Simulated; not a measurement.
Defect migration in monoclinic ZrO2 with all lengths changed by -1 %: interstitial Na, charge state +1. Calculation: PBE, PAW (plane waves to 420 eV).

Settings: 96 host sites, the strained lattice (strain from the relaxed PBE one, atoms relaxed), the Γ point alone, smearing 0.01 eV, spin-restricted, no image-charge correction. Energies are static. The charge state is imposed; whether it is stable for some Fermi level was not computed. Sites that were not tried may lie lower.

The step: one Na atom jumps by itself; the atom moves 3.44 Å along (0.00, -0.42, 0.50) of the unit cell; the moving atom starts with neighbours 2 O at 2.05, O at 2.17, 2 O at 2.23; Zr at 2.47 Å and ends with 2 O at 2.05, O at 2.17, 2 O at 2.23; Zr at 2.47 Å. On the band's own sampling the forward barrier is 2.93 eV. Harmonic modes of the moving Na atom alone, all others held, come from finite differences of 0.015 Å. The saddle point's order was not checked.

Question: Give the atom's modes at both geometries.

Answer: start 5.8, 11.8, 13.6 THz; saddle point 0.6i, 14.4 and 16.5 THz.

Question: What attempt frequency and zero-point change of the barrier follow from these modes alone, and what classical rate at 300 K?

Answer: ν = (5.8 × 11.8 × 13.6) / (14.4 × 16.5) ≈ 4.0 THz. The zero-point energy changes the barrier by h/2 × (30.8 − 31.3) THz = -0.001 eV. The classical rate is ν exp(−2.93/0.0259), which is practically zero: by this path the atom does not jump at 300 K. One atom's modes give a rough prefactor, not that of the whole cell.
